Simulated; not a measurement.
Start of a relaxation of (GaN)1/(TiC)5 rock salt (001) superlattice on TiC (GaN held in this type, which need not be the stable form):

```
CELL_PARAMETERS angstrom
      3.06407     0.00000     0.00000
      0.00000     3.06407     0.00000
      0.00000     0.00000    12.93805
ATOMIC_POSITIONS crystal
  Ga 0.00000 0.00000 0.00000
  N  0.50000 0.50000 0.00000
  Ti 0.50000 0.50000 0.16514
  C  0.00000 0.00000 0.16514
  Ti 0.00000 0.00000 0.33257
  C  0.50000 0.50000 0.33257
  Ti 0.50000 0.50000 0.50000
  C  0.00000 0.00000 0.50000
  Ti 0.00000 0.00000 0.66743
  C  0.50000 0.50000 0.66743
  Ti 0.50000 0.50000 0.83486
  C  0.00000 0.00000 0.83486
```

Calculation: PBE (plane waves to 420 eV, PAW). Scalar-relativistic, without spin–orbit coupling; the runs are not spin-polarised. Its k-point mesh 12×12×3, Fermi–Dirac width 0.05 eV.

Held fixed: cell quantities a, b, angles; free forces relaxed under 0.02 eV/Å.

Task: What does it relax into, and how much energy is released?

Result: The energy falls by 0.014 eV, and the end has space group P4/mmm, which the start had and the run cannot lower.

```
CELL_PARAMETERS angstrom
      3.06407     0.00000     0.00000
      0.00000     3.06407     0.00000
      0.00000     0.00000    13.03192
ATOMIC_POSITIONS crystal
  Ga 0.00000 0.00000 0.00000
  N  0.50000 0.50000 0.00000
  Ti 0.50000 0.50000 0.16684
  C  0.00000 0.00000 0.16697
  Ti 0.00000 0.00000 0.33382
  C  0.50000 0.50000 0.33317
  Ti 0.50000 0.50000 0.50000
  C  0.00000 0.00000 0.50000
  Ti 0.00000 0.00000 0.66618
  C  0.50000 0.50000 0.66683
  Ti 0.50000 0.50000 0.83316
  C  0.00000 0.00000 0.83303
```
